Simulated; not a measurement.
**Bare Pt wire along [100], 25 atoms a period**

All values below come from PBE (plane waves to 420 eV, PAW). Mesh 1×1×16. No spin polarisation, so a magnetic state wasn't tested. It repeats along c; a and b span vacuum. An idealised model, cut from the bulk lattice. It keeps the symmetry and period of its start, so it need not be a minimum against all distortions. Values not marked SOC lack spin–orbit coupling. Buckling under compression is shut out by symmetry and the short period.

- period along the axis (25 atoms) = 2.684 Å
- largest distance between nuclei across the axis = 13.05 Å
- energy over the bulk Pt = +450 meV/atom
- PBE gap = none (under 0.01 eV)
- crossings of the Fermi level between Γ and the zone edge (49 points) = 30, each for both spins (ideal conductance 30 × 2e²/h)
- work function (PBE) = 5.50 eV
- axial stiffness dF/dε = 612 nN

```
CELL_PARAMETERS angstrom
     19.00000     0.00000     0.00000
      0.00000    19.00000     0.00000
      0.00000     0.00000     2.68440
ATOMIC_POSITIONS crystal
  Pt 0.25714 0.25714 0.00000
  Pt 0.24546 0.37880 0.50000
  Pt 0.24011 0.50000 0.00000
  Pt 0.24546 0.62120 0.50000
  Pt 0.25714 0.74286 0.00000
  Pt 0.37880 0.24546 0.50000
  Pt 0.37518 0.37518 0.00000
  Pt 0.37257 0.50000 0.50000
  Pt 0.37518 0.62482 0.00000
  Pt 0.37880 0.75454 0.50000
  Pt 0.50000 0.24011 0.00000
  Pt 0.50000 0.37257 0.50000
  Pt 0.50000 0.50000 0.00000
  Pt 0.50000 0.62743 0.50000
  Pt 0.50000 0.75989 0.00000
  Pt 0.62120 0.24546 0.50000
  Pt 0.62482 0.37518 0.00000
  Pt 0.62743 0.50000 0.50000
  Pt 0.62482 0.62482 0.00000
  Pt 0.62120 0.75454 0.50000
  Pt 0.74286 0.25714 0.00000
  Pt 0.75454 0.37880 0.50000
  Pt 0.75989 0.50000 0.00000
  Pt 0.75454 0.62120 0.50000
  Pt 0.74286 0.74286 0.00000
```
